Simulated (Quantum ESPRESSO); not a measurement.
Quantum ESPRESSO run on the (100) slab of GeS (cut from a parent of space group no. 62; 8 atoms in the cell): self-consistent single point.

Method of the run: PBE, PSlibrary ultrasoft (PBE) pseudopotentials (plane waves; Quantum ESPRESSO 7.5).

The change in words: vacuum of 8 angstrom (first run: 10 Å); tstress: true → default; tefield: default → true; dipfield: default → true; edir: default → 3; emaxpos: default → 0.97; eopreg: default → 0.05; and 1 further keys. Reference geometry:
```yaml
crystal:
  lattice:
    - [3.60314, 0.00000, 0.00000]
    - [0.00000, 4.52313, 0.00000]
    - [0.00000, 0.00000, 18.72870]
  atoms:
    - { symbol: Ge, position: [0.26507, 0.36581, 0.57520] }
    - { symbol: Ge, position: [0.75257, 0.63398, 0.71273] }
    - { symbol: Ge, position: [0.74650, 0.87854, 0.43423] }
    - { symbol: Ge, position: [0.23903, 0.13089, 0.28190] }
    - { symbol: S, position: [0.24548, 0.50177, 0.44225] }
    - { symbol: S, position: [0.75448, 0.48924, 0.26503] }
    - { symbol: S, position: [0.75568, 0.01602, 0.55386] }
    - { symbol: S, position: [0.24119, 0.98374, 0.73479] }
```

Reference input (self-consistent single point, DFT, PBE, plane waves, PSlibrary ultrasoft (PBE) pseudopotentials): ecutwfc = 45 Ry; ecutrho = 270 Ry; occupations = smearing; smearing = fd; degauss = 0.0073499 Ry; mixing_mode = local-TF; potentials = {Ge: Ge.pbe-n-rrkjus_psl.1.0.0.UPF, S: S.pbe-n-rrkjus_psl.1.0.0.UPF}; K_POINTS = automatic 4 3 1 0 0 0; conv_thr = 1e-10 Ry; mixing_beta = 0.3. This run's input differs from it in these lines:

```diff
@@ -6,3 +6,4 @@
  tprnfor = .true.
- tstress = .true.
+ tefield = .true.
+ dipfield = .true.
 /
@@ -17,2 +18,6 @@
  degauss = 0.0073499
+ edir = 3
+ emaxpos = 0.970
+ eopreg = 0.05
+ eamp = 0.0
 /
@@ -29,12 +34,12 @@
    0.00000000     4.52313000     0.00000000
-   0.00000000     0.00000000    18.72870000
+   0.00000000     0.00000000    16.79814400
 ATOMIC_POSITIONS {crystal}
-Ge    0.26507200    0.36581300    0.57520200
-Ge    0.75257400    0.63398100    0.71272900
-Ge    0.74649600    0.87853900    0.43423100
-Ge    0.23902600    0.13088800    0.28190100
-S     0.24547900    0.50177200    0.44224600
-S     0.75448500    0.48924500    0.26502700
-S     0.75567600    0.01602200    0.55386300
-S     0.24119300    0.98374100    0.73479500
+Ge    0.26507200    0.36581300    0.58394400
+Ge    0.75257400    0.63398100    0.73727600
+Ge    0.74649600    0.87853900    0.42677200
+Ge    0.23902600    0.13088800    0.25693500
+S     0.24547900    0.50177200    0.43570800
+S     0.75448500    0.48924500    0.23812200
+S     0.75567600    0.01602200    0.56015300
+S     0.24119300    0.98374100    0.76187800
 K_POINTS {automatic}
```

The program printed (abridged):

```
     Self-consistent Calculation

     iteration #  1     ecut=    45.00 Ry     beta= 0.30

     Adding external electric field

     Computed dipole along edir(3) :
        Dipole                0.0008 Ry au,          0.0020 Debye
        Dipole field          0.0000 Ry au,

        Potential amp.       -0.0003 Ry
        Total length         30.1567 bohr

     total energy              =    -130.94213261 Ry
     estimated scf accuracy    <       0.45460739 Ry

     iteration #  2     ecut=    45.00 Ry     beta= 0.30

     Adding external electric field

     Computed dipole along edir(3) :
   [... lines left out ...]
        Dipole                0.0466 Ry au,          0.1184 Debye
        Dipole field          0.0003 Ry au,

        Potential amp.       -0.0191 Ry
        Total length         30.1567 bohr

     total energy              =    -130.93493628 Ry
     estimated scf accuracy    <          5.1E-10 Ry

     iteration # 22     ecut=    45.00 Ry     beta= 0.30

     Adding external electric field

     Computed dipole along edir(3) :
        Dipole                0.0466 Ry au,          0.1184 Debye
        Dipole field          0.0003 Ry au,

        Potential amp.       -0.0191 Ry
        Total length         30.1567 bohr
     End of self-consistent calculation

     the Fermi energy is     1.8446 ev

!    total energy              =    -130.93493628 Ry
     estimated scf accuracy    <          3.8E-11 Ry
     smearing contrib. (-TS)   =      -0.00071879 Ry
     internal energy E=F+TS    =    -130.93421749 Ry

     electric field correction =       0.00001475 Ry

     convergence has been achieved in  22 iterations

     Forces acting on atoms (cartesian axes, Ry/au):

     atom    1 type  1   force =    -0.00651173    0.00626292   -0.01765923
     atom    2 type  1   force =    -0.00284905    0.04233587    0.00052626
     atom    3 type  1   force =    -0.00013742   -0.01711854   -0.05072083
     atom    4 type  1   force =     0.00272131    0.04666347    0.00171292
     atom    5 type  2   force =     0.00323770    0.01198104    0.02574839
     atom    6 type  2   force =    -0.00332773   -0.04289371    0.00168042
     atom    7 type  2   force =     0.00331083   -0.01107804    0.04425914
     atom    8 type  2   force =     0.00355609   -0.03615301   -0.00554707

     Total force =     0.115592     Total SCF correction =     0.000008

   JOB DONE.
```

The run converged in 22 iterations. Against the reference run the free energy stays essentially unchanged (within 1 meV/atom), the largest force moves little (1.372 to 1.376 eV/Å) and the gap on the mesh goes from 0.662 to 0.646 eV.

The starting cell comes from a database of computed structures (which also holds hypothetical and non-ambient phases and stackings), without a prior relaxation at this level. The slab is cut from that crystal, and its faces are unrelaxed. Its atoms were displaced at random. Spin polarisation is off, though cut faces can carry moments; a gap of a slab can lie between surface states. Forces in this geometry exceed 1 eV/Å.

Cost on one core of a shared machine: roughly 2 min.
